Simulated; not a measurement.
```
CdTe
1.0
   -0.07942     3.30902     3.30902
    3.30902    -0.07942     3.30902
    3.22961     3.22961     0.00000
Te Cd
1 1
Direct
  0.74554   0.74554   0.75446
  0.00446   0.00446   0.99554
```

No spin polarisation.

Calculations: PBE (plane waves to 420 eV, PAW, no spin-orbit coupling). Γ-centred 9×9×9 mesh, Fermi–Dirac width 0.05 eV.

### Question
Predict the gap character, electron mass and stress.

### Answer
Gap character: direct at Γ
Electron mass: 0.051 mₑ along k, 0.056 mₑ across (at Γ)
Stress (xx, yy, zz, yz, xz, xy; compression positive): (0.01, 0.01, -0.01, 0.00, 0.00, 0.89) GPa

Spin-orbit coupling, missing from the scalar runs, can matter with Te. The cells carry an imposed strain or load. Masses are band curvatures over ±0.01 Å⁻¹ around the edge. Along k means along the line from Γ to the band edge. Stability against distortions was not tested. The cell was made from CdTe in the zinc blende structure (space group F-43m, No. 216) by this change: tensor shear ε_xy = −2.40 %.

The program is an electronic-structure code.
